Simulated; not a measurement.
Start of a relaxation of (ZnS)1/(ZnSe)1 wurtzite (10-10) superlattice on ZnS (ZnS and ZnSe held in this type, which need not be the stable form):

```
CELL_PARAMETERS angstrom
      3.84516     0.00000     0.00000
      0.00000     6.30568     0.00000
      0.00000     0.00000     6.95238
ATOMIC_POSITIONS crystal
  Zn 0.00000 0.00000 0.00000
  S  0.00000 0.37600 0.00000
  Zn 0.50000 0.50000 0.15965
  S  0.50000 0.87600 0.15965
  Zn 0.50000 0.00000 0.49299
  Se 0.50000 0.37600 0.49299
  Zn 0.00000 0.50000 0.66667
  Se 0.00000 0.87600 0.66667
```

Computed with PBE (plane waves to 420 eV, PAW). No spin–orbit coupling. Its k-point mesh 6×4×4, Fermi–Dirac width 0.01 eV.

Held fixed: cell quantities a, b, angles; free forces relaxed under 0.02 eV/Å.

**Question.** What does it relax into, and how much energy is released?

**Answer.** The energy falls by 0.098 eV, and the end has space group Pmn2_1, which the start had and the run cannot lower.

```
CELL_PARAMETERS angstrom
      3.84516     0.00000     0.00000
      0.00000     6.30568     0.00000
      0.00000     0.00000     6.98530
ATOMIC_POSITIONS crystal
  Zn 0.00000 0.00772 0.00745
  S  0.00000 0.37897 0.99582
  Zn 0.50000 0.50772 0.15220
  S  0.50000 0.87897 0.16383
  Zn 0.50000 0.98931 0.48555
  Se 0.50000 0.37600 0.48544
  Zn 0.00000 0.48931 0.67410
  Se 0.00000 0.87600 0.67422
```
